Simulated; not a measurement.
Worked sum: formation energy of K2CF6 (Fm-3m) from the elements

Consider the formation energy of K2CF6 (Fm-3m) from the elements. Reaction: C (graphite) + 2 K (bcc) + 3 F2 (gas) → K2CF6 (Fm-3m). Negative: the products are lower in energy. The value is per atom of the solid.

K2CF6 (Fm-3m), 9 atoms in the cell; this is a structure built by hand that this text hasn't matched to a measured one. Conventional cell: a = b = c = 7.934 Å, α = β = γ = 90.00°.

Method: PAW, neutral cells at 0 K with nuclei at rest, on structures from PBE+D3(BJ). The program runs with its default PAW set. Other levels take these structures, unless marked own geometry. The lattices are those relaxed with PBE+D3(BJ), so at other levels the solids can be strained, which adds to the spread. A dispersion term (D3(BJ), or D4 for r2SCAN) was computed beside these levels and is taken off wherever the name lacks it.

Total energies of the cells in eV, at zero smearing width. They compare only within one column; the weights balance every element.

```
cell           atoms  weight       r2SCAN  r2SCAN+D4 (own geometry)
-------------  -----  ------  -----------  ------------------------
K2CF6 (Fm-3m)      9      +4  -8196.01315               -8196.31487
C (graphite)       4      −1  -1006.66207               -1006.97076
K (bcc)            1      −8  -1542.47049               -1542.49918
F2 (gas)           2     −12  -1613.70518               -1613.71272
```

r2SCAN: 4 × (-8196.01315) − (-1006.66207) − 8 × (-1542.47049) − 12 × (-1613.70518) = -73.164 eV; dividing by 36 atoms gives -2.03 eV/atom.

r2SCAN+D4 (own geometry): 4 × (-8196.31487) − (-1006.97076) − 8 × (-1542.49918) − 12 × (-1613.71272) = -73.743 eV; dividing by 36 atoms gives -2.05 eV/atom.

What follows from the r2SCAN value: A formula unit of K2CF6 has 9 atoms, so it forms with -2.0323 × 9 = -18.291 eV, or -1764.8 kJ/mol at 96.485 kJ/mol per eV.
